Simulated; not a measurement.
## Cs2AgBiBr6: pressure series

The parent structure is Cs$_{2}$AgBiBr$_{6}$ (space group Fm-3m, No. 225; a = 11.344 Å).

Cell and atoms are relaxed at each pressure.

Method: r2SCAN (PAW, scalar-relativistic without spin-orbit coupling), earlier PAW set.

```tsv
pressure (GPa)	volume per atom (Å³/atom)
-2	40.933
-1	38.243
0	36.495
1.8	34.349
4.2	32.327
9	29.664
18	?
30	24.161
60	20.681
```

Q: Fit the third-order Birch–Murnaghan form P(V) = (3B₀/2)[(V₀/V)^(7/3) − (V₀/V)^(5/3)]·[1 + (3/4)(B₀′ − 4)((V₀/V)^(2/3) − 1)] (squares taken in P) to the rows shown and predict the withheld row.

A: Least squares on the printed values gives V₀ = 36.584 Å³/atom, B₀ = 26.1 GPa, B₀′ = 4.8; this predicts 26.611 Å³/atom, and the run gives 26.634 Å³/atom, 0.023 higher.

The mesh was chosen for an insulator and is coarse for the gapless case. Load acts through the strain it causes; cell and atoms are relaxed under it. Whether these cells are dynamically stable was not tested. Competing high-pressure phases were not computed. No Hubbard U is applied, and correlation can decide whether such a compound is a metal. All final runs are without spin polarisation.
